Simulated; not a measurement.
**Band gap of SrSnO₃ (Pm-3m, No. 221, 5 atoms in the cell; start mp-546973; a measured phase of this formula has another space group) at several levels of theory**

No measured value is used here.

| level (code) | value (eV) |
|---|---|
| dielectric-dependent PBEsol hybrid | 3.60 |
| HSE06 | 3.18 |
| PBE0 | … |
| r²SCAN0 | 4.45 |

### Question
Fill in the missing entries.

### Answer

- PBE0, value (eV): 3.90

Computed values are for a static lattice. Spin–orbit coupling is included only where a level's name says +SOC; with heavier elements it mostly lowers gaps and can invert bands.  Values are at the PBEsol cell. Cutoffs differ between the levels. The program's density-functional and Hartree–Fock values are scalar-relativistic unless marked +SOC, with PAW data made under PBE.

A start named mp-… is a Materials Project structure, which need not be a measured phase.
